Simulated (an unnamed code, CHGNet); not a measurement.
Corundum In₂O₃ (high-pressure phase): properties by level of theory

```
level (code)            equilibrium lattice constant a (Å)  lattice parameter c (Å)
----------------------  ----------------------------------  -----------------------
CHGNet-r²SCAN (CHGNet)                          (withheld)                   14.610
LDA (unnamed code)                                    (withheld)                   14.372
PBE-D3(BJ) (unnamed code)                                  5.550                   14.625
PBE-D4 (unnamed code)                                      5.545                   14.606
```

Task: Some entries are withheld; supply them.

Result: 
- CHGNet-r²SCAN (CHGNet), equilibrium lattice constant a (Å): 5.514
- LDA (unnamed code), equilibrium lattice constant a (Å): 5.461

The unnamed code's density-functional and Hartree–Fock values are scalar-relativistic unless marked +SOC, with PAW data made under PBE.

Static lattice: no zero-point or thermal effects.
